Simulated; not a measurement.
```yaml
crystal:
  lattice:
    - [3.66429, 0.00000, 0.00000]
    - [-1.83214, 3.17337, 0.00000]
    - [0.00000, 0.00000, 39.14000]
  atoms:
    - { symbol: S, position: [0.66667, 0.33333, 0.23508] }
    - { symbol: Sn, position: [0.00000, 0.00000, 0.27296] }
    - { symbol: S, position: [0.33333, 0.66667, 0.31076] }
    - { symbol: S, position: [0.00000, 0.00000, 0.38664] }
    - { symbol: Sn, position: [0.33333, 0.66667, 0.42440] }
    - { symbol: S, position: [0.66667, 0.33333, 0.46216] }
    - { symbol: S, position: [0.33333, 0.66667, 0.53784] }
    - { symbol: Sn, position: [0.66667, 0.33333, 0.57560] }
    - { symbol: S, position: [0.00000, 0.00000, 0.61336] }
    - { symbol: S, position: [0.66667, 0.33333, 0.68924] }
    - { symbol: Sn, position: [0.00000, 0.00000, 0.72704] }
    - { symbol: S, position: [0.33333, 0.66667, 0.76492] }
```

Levels used, each named beside its values: PBE+D3(BJ) (plane waves to 420 eV, PAW); PBE+D3(BJ) with spin-orbit coupling (plane waves to 420 eV, PAW). Geometries and values that name no level are of the first. Values not marked SOC have no spin–orbit coupling. Its k-point mesh 9×9×1, Fermi–Dirac width 0.01 eV. A dipole correction is on.

Question: Name the layers and their stacking, and give its gap.

Answer: 4 layers of SnS2, started at parallel, shifted by (1/3,2/3) (SnS2 octahedral (1T); facing atoms over hollows or bridges).
The step of the vacuum level across the stack (top less bottom) is 0.00 eV and the PBE gap over the mesh and listed points off it comes out as 1.11 eV, indirect (lowest direct gap 1.32 eV). The valence and conduction edges under the vacuum level of the lower face comes out as 6.63 and 5.52 eV. The PBE+SOC gap at the same geometry comes out as 1.11 eV.
